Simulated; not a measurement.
# AgBr: pressure series

Base system: AgBr in the rock salt structure (space group Fm-3m, No. 225).

```
AgBr
1.0
    0.00000     2.89217     2.89217
    2.89217     0.00000     2.89217
    2.89217     2.89217     0.00000
Ag Br
1 1
Direct
  0.00000   0.00000   0.00000
  0.50000   0.50000   0.50000
```

Cell and atoms are relaxed at each pressure.

Method: r2SCAN, PAW, 500 eV (no SOC).

```
variant           smallest direct gap  lattice parameter a  band gap
----------------  -------------------  -------------------  --------
base                          3.20 eV              5.784 Å   1.29 eV
pressure −2 GPa               3.03 eV              5.882 Å   1.30 eV
pressure −1 GPa               3.12 eV              5.830 Å   1.29 eV
pressure 0.3 GPa              3.23 eV              5.772 Å   1.29 eV
pressure 0.7 GPa              3.26 eV              5.756 Å   1.29 eV
pressure 1.5 GPa              3.31 eV              5.727 Å   1.29 eV
pressure 3 GPa                3.42 eV              5.676 Å   1.30 eV
pressure 5 GPa                3.55 eV              5.619 Å   1.31 eV
pressure 7.5 GPa              3.70 eV              5.557 Å   1.33 eV
pressure 10 GPa               3.83 eV              5.504 Å   1.35 eV
```

Load acts through the strain it causes; cell and atoms are relaxed under it. Whether these cells are dynamically stable was not tested. No other phases were tried under pressure.
